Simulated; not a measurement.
Phonon-limited resistivity of YGe (Cmcm) against temperature in μΩ·cm, PBEsol, DFPT electron-phonon coupling, linearised Boltzmann equation run with an electronic-structure code, harmonic crystal at a fixed cell. x, y and z are the axes of this cell:
```
YGe
1.0
    2.12159    -5.31024     0.00000
    2.12159     5.31024     0.00000
    0.00000     0.00000     3.90827
Y Ge
2 2
Direct
  0.13865   0.86135   0.25000
  0.86135   0.13865   0.75000
  0.41574   0.58426   0.25000
  0.58426   0.41574   0.75000
```

```tsv
T	ρ (x)	ρ (y)	ρ (z)
50 K	3.2	1.43	0.52
77 K	10.7	4.8	1.73
100 K	18.6	8.4	2.9
150 K	36	___	5.5
200 K	___	24	7.9
250 K	68	31	10.3
273 K	75	34	11.4
300 K	83	38	12.6
350 K	99	45	14.9
```

Q: Some entries are withheld; supply them.

A: 
- 150 K, ρ (y): 16.2
- 200 K, ρ (x): 52

A metal at this level (no band gap). Only scattering by harmonic phonons is included (no impurities, grain boundaries, electron-electron scattering or thermal expansion). Spin-orbit coupling is left out. Halving the electron mesh (20x20x24) moves the resistivity by up to 6 %. Smearing 0.20 eV; phonons on a 4x4x4 q mesh, which this run doesn't test and which matters most at low temperature.

Computed structure with no diffraction record at hand here (it may be known, metastable or hypothetical): YGe (Cmcm).
